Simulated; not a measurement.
Consider NbN in the rock salt structure (space group Fm-3m, No. 225; a = 4.412 Å; relaxed with 0.1 eV smearing). Axes: x, y, z lie along the cube axes.

Computed with r2SCAN, without spin-orbit coupling, earlier PAW set.

Strains are applied to the cell and any free atomic positions relax.

One change was made to it. Results:

```tsv
quantity	base	after
pressure	0.0 GPa	27.9 GPa
energy relative to the base (free energy F)	0 meV/atom	+62 meV/atom
```

### Question
Which of these changes matches the shifts?
(A) isotropic strain −2.43 %
(B) isotropic strain −1.90 %
(C) uniaxial strain ε_yy = +1.13 %

### Answer
A, isotropic strain −2.43 %. For comparison, the energy relative to the base in the other runs: uniaxial strain ε_yy = +1.13 % gives +2.8 meV/atom; isotropic strain −1.90 % gives +37 meV/atom.

Whether these cells are dynamically stable was not tested. All final runs are without spin polarisation.
